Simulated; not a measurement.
MgSe: response to strain

The reference is MgSe in the rock salt structure (space group Fm-3m, No. 225; a = 5.472 Å).

Strains are applied to the cell and any free atomic positions relax.

Computed with r2SCAN/PAW, no spin-orbit coupling.

| isotropic strain (%) | band gap (eV) |
|---|---|
| -1.91 | 2.58 |
| -1.46 | 2.55 |
| 0 | 2.48 |
| 1.44 | ? |
| 5.13 | 2.20 |

Task: Fit E_g = E₀ + Dε (ε in %) to the rows shown and predict the withheld row.

Result: Least squares on the printed values gives E₀ = 2.48 eV, D = -53.7 meV per % of strain (largest residual 0.00 eV); this predicts 2.40 eV, and the run gives 2.40 eV, in agreement.

Whether these cells are dynamically stable was not tested.
